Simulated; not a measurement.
Start of a relaxation of wurtzite AlN (0 0 1) on 4H silicon carbide (0 0 1) (film strained to the substrate, faces as cut), prepared with a machine-learned potential:

```xyz
28
Lattice="3.0941 0.0000 0.0594 1.5470 2.6796 0.0064 -0.9313 -1.4531 35.6493" Properties=species:S:1:pos:R:3 pbc="T T T"
Si     0.3456     0.0217     0.3570
Si     0.2430    -0.0480     5.3441
Si     1.8300     0.8763     2.8573
Si     3.3051     1.7305     7.9180
C      0.2953    -0.0185     2.1191
C      0.2219    -0.0598     7.2276
C      1.8019     0.8424     4.7084
C      3.2858     1.7328     9.8104
Si     0.1808    -0.0485    10.4085
Si     0.1039     0.0263    15.4887
Si     1.6959     0.8683    12.9695
Si     3.1340     1.8670    18.1061
C      0.1600    -0.0312    12.2989
C      0.0558     0.0714    17.3484
C      1.6626     0.9117    14.8514
C      3.0704     1.9176    19.9229
Al     1.5076     1.0326    20.6637
Al     1.4207    -0.6776    23.2383
N      1.4344     1.1012    22.6263
N      1.3492    -0.6247    25.1676
Al     1.3342     1.1694    25.7611
Al     1.2583    -0.5787    28.2974
N      1.2721     1.2015    27.6847
N      1.1994    -0.5614    30.2369
Al     1.1866     1.2297    30.7921
Al     1.1177    -0.5479    33.2909
N      1.1289     1.2356    32.7419
N      1.0766    -0.5746    35.2709
```

Method: PBE (plane waves to 420 eV, PAW). Spin–orbit coupling is left out; the runs are not spin-polarised. Its k-point mesh 9×9×1, Fermi–Dirac width 0.05 eV.

Held fixed: cell quantities a, b, gamma; free forces relaxed under 0.04 eV/Å.

Q: What does it relax into, and how much energy is released?

A: The energy falls by 0.266 eV, and the end has space group R3m.

```xyz
28
Lattice="3.0939 0.0001 0.0699 1.5470 2.6796 0.0108 -0.8074 -1.4659 35.5021" Properties=species:S:1:pos:R:3 pbc="T T T"
Si     0.4416    -0.0442     0.2619
Si     0.3265     0.0015     5.3165
Si     1.9313     0.8719     2.8088
Si     3.3628     1.8108     7.9020
C      0.3995    -0.0273     2.1099
C      0.2839     0.0184     7.1903
C      1.8884     0.8888     4.6888
C      3.3200     1.8279     9.7836
Si     0.2115     0.0472    10.3819
Si     0.0965     0.0929    15.4489
Si     1.7011     0.9632    12.9409
Si     3.1324     1.9025    18.0476
C      0.1690     0.0641    12.2562
C      0.0538     0.1099    17.3237
C      1.6583     0.9802    14.8226
C      3.0903     1.9192    19.8915
Al     1.5261     1.0330    20.6194
Al     1.4691    -0.7308    23.1408
N      1.4815     1.0507    22.5744
N      1.4247    -0.7132    25.0936
Al     1.4121     1.0782    25.6291
Al     1.3551    -0.6856    28.1496
N      1.3675     1.0959    27.5818
N      1.3107    -0.6681    30.1024
Al     1.2981     1.1234    30.6379
Al     1.2410    -0.6404    33.1629
N      1.2535     1.1411    32.5938
N      1.1956    -0.6228    35.1535
```
